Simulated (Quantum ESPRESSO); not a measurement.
Quantum ESPRESSO 7.5, DFT, PBE, plane waves, PseudoDojo 0.5 standard norm-conserving PBE (local tails restored to the Coulomb form): WSe2 sheet, 1x1, atoms displaced, 3 atoms. Basis and mesh were picked for this test and aren't claimed converged.

```yaml
cell: 3.28, 3.28, 17.34 Å; 90, 90, 120°
distance_to_the_nearest_atom: 2.44 to 2.53 Å
task: scf
k mesh: 5×5×1
ecutwfc: 86 Ry
ecutrho: 344 Ry
occupations: fixed
conv_thr: 3e-09 Ry
tprnfor: true
tstress: false
k-point pools (-nk): 8
mixing_mode: plain (default)
mixing_beta: 0.7 (default)
mixing_ndim: 8 (default)
k-points computed: 13
bands: 23
electrons: 46
G-vectors of the density: 117625
FFT grid: 40×40×200
```

One run each.

All on 8 ranks. Base settings, kept where nothing else is said: diago_david_ndim = 2 (default), diagonalization = david (default), diago_rmm_ndim = 4 (default), diago_rmm_conv = false (default), diago_full_acc = false (default), diago_cg_maxiter = 20 (default) (diago_thr_init not set). The settings tried:
- diagonalization = rmm-davidson, diago_rmm_conv = true
- diagonalization = cg, diago_cg_maxiter = 5
- diagonalization = rmm-davidson, diago_rmm_ndim = 2
- diago_thr_init = 1e-05
- diago_full_acc = true
- diagonalization = rmm-davidson, diago_rmm_ndim = 6
- diago_david_ndim = 4
- diago_david_ndim = 3
- the base settings
- diagonalization = rmm-davidson
- diagonalization = paro
- diagonalization = rmm-paro
- diagonalization = cg

Problem. Predict which of these converge in the fewest SCF iterations.

Solution. Fewest SCF iterations, with those close behind: diagonalization = paro (9); diago_david_ndim = 3 (11); diago_david_ndim = 4 (11). Most among those that reach the base run's result: diagonalization = rmm-davidson, diago_rmm_conv = true (59); diagonalization = rmm-davidson (59). No convergence: diagonalization = rmm-davidson, diago_rmm_ndim = 2 (not converged after the 100 iterations allowed).

| setting | SCF iterations | end |
|---|---|---|
| diagonalization = paro | 9 | converged |
| diago_david_ndim = 3 | 11 | converged |
| diago_david_ndim = 4 | 11 | converged |
| the base settings | 14 | converged |
| diagonalization = cg | 14 | converged |
| diago_full_acc = true | 14 | converged |
| diagonalization = cg, diago_cg_maxiter = 5 | 14 | converged |
| diago_thr_init = 1e-05 | 15 | converged |
| diagonalization = rmm-davidson, diago_rmm_ndim = 6 | 37 | converged |
| diagonalization = rmm-paro | 40 | converged |
| diagonalization = rmm-davidson | 59 | converged |
| diagonalization = rmm-davidson, diago_rmm_conv = true | 59 | converged |
| diagonalization = rmm-davidson, diago_rmm_ndim = 2 | 100 | not converged |

An iteration's cost differs between solvers, so these counts don't give the time.
